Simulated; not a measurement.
Partial pair distribution functions of a relaxed model of amorphous Si₆₄, broadened by 0.06 Å; density 2.28 g/cm³. Computed with PBE, scalar-relativistic without spin-orbit coupling (plane waves to 420 eV, PAW).

It comes from a melt-quench run on a machine-learned potential (CHGNet), relaxed afterwards by DFT. It is the lowest in DFT energy of 2 quenches. It is a model cell: composition and starting density were chosen by hand, and all elements were melted together. No dispersion term was used. Its density started from a set value of 2.28 and ended at 2.28 g/cm³. The simulated quench (nominally 120 K/ps over its main leg) is rapid and tends to freeze in more defects than a deposited or slowly cooled glass has. A cell of this size samples the disorder only roughly. The volume was held where the preparation left it, at a PBE pressure of 0.4 GPa. Stress components on the final sampling reach 2.5 GPa. On a 2×2×2 Γ-centred mesh force components of up to 0.19 eV/Å stay, since the relaxation ran on one k-point at (1/4, 1/4, 1/4).

```tsv
r (Å)	g Si-Si
2.10	0.00
2.20	0.32
2.30	3.63
2.40	5.59
2.50	1.65
2.60	0.33
2.70	0.12
2.80	0.11
2.90	0.15
3.00	0.22
3.10	0.25
3.20	0.30
3.30	0.55
3.40	0.84
3.50	1.22
3.60	1.44
3.70	1.73
3.80	1.69
3.90	1.72
4.00	1.55
4.10	1.25
4.20	1.26
4.30	1.05
4.40	0.92
4.50	0.86
4.60	0.75
4.70	0.65
4.80	0.66
4.90	0.71
5.00	0.71
5.10	0.81
5.20	0.93
5.30	1.02
5.40	0.98
```

Within 2.70 Å each Si has 4.06 Si neighbours on average.
